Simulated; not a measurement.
```
CELL_PARAMETERS angstrom
      0.00000     4.17983     4.17983
      4.17983     0.00000     4.17983
      4.17983     4.17983     0.00000
ATOMIC_POSITIONS crystal
  Ga 0.12500 0.12500 0.12500
  Ga 0.62500 0.12500 0.12500
  Ga 0.12500 0.62500 0.12500
  Ga 0.12500 0.12500 0.62500
  Mg 0.75000 0.75000 0.75000
  Mg 0.50000 0.50000 0.50000
  O  0.36375 0.36375 0.36375
  O  0.90874 0.36375 0.36375
  O  0.36375 0.90874 0.36375
  O  0.36375 0.36375 0.90874
  O  0.88625 0.88625 0.88625
  O  0.34126 0.88625 0.88625
  O  0.88625 0.34126 0.88625
  O  0.88625 0.88625 0.34126
```

The cell was generated from a structure type, relaxed within its symmetry, and need not be the phase found at ambient conditions. Dynamical quadrupoles are not included in the interpolation of the phonons between the solved wave vectors.

Task: What linear thermal expansion coefficient does the quasi-harmonic free energy on PBEsol density-functional theory (plane waves, PAW) give at 400 K, and what isobaric heat capacity per mole of formula units and Grüneisen parameter?

Result: α = 8.4 × 10⁻⁶ K⁻¹; C_P = 150.2 J/(mol K); γ = 1.24. Whether this phase is the stable one at each condition was not tested.

The PAW data sets were generated under PBE and serve the other functionals too.

The program is a code for electronic structure.
